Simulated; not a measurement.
## MoSe2 in the 2H-MoS2 type structure (space group P6_3/mmc, No. 194; layered, stacked along the Cartesian z axis)

```cif
data_Mo2Se4
_chemical_formula_sum 'Mo2 Se4'
_space_group_name_H-M_alt 'P63/mmc'
_space_group_IT_number 194
_space_group_name_Hall '-P 6c 2c'
_cell_length_a 3.30541
_cell_length_b 3.30541
_cell_length_c 13.09574
_cell_angle_alpha 90.000
_cell_angle_beta 90.000
_cell_angle_gamma 120.000
loop_
_atom_site_label
_atom_site_type_symbol
_atom_site_symmetry_multiplicity
_atom_site_Wyckoff_symbol
_atom_site_fract_x
_atom_site_fract_y
_atom_site_fract_z
_atom_site_occupancy
Mo1 Mo 2 c 0.33333 0.66667 0.25000 1
Se1 Se 4 f 0.66667 0.33333 0.12344 1
```

Level of theory: r2SCAN+rVV10 (PAW; 500 eV plane waves; no spin-orbit coupling). Γ-centred 11×11×3 mesh, Fermi–Dirac width 0.05 eV.

| Item | Result |
|---|---|
| Volume per atom | 20.65 Å³ |
| Density | 6.80 g/cm³ |
| Band gap | 0.98 eV, indirect, Γ → k = (0.182, 0.182, 0) in the run's primitive reciprocal basis |
| Hole mass | 1.2 mₑ along c, 0.83 mₑ across |
| Total energy | -5307.350 eV/atom (σ→0; compares only within this code and set-up) |

Effective masses come from finite differences of ±0.01 Å⁻¹. Whether these cells are dynamically stable was not tested.
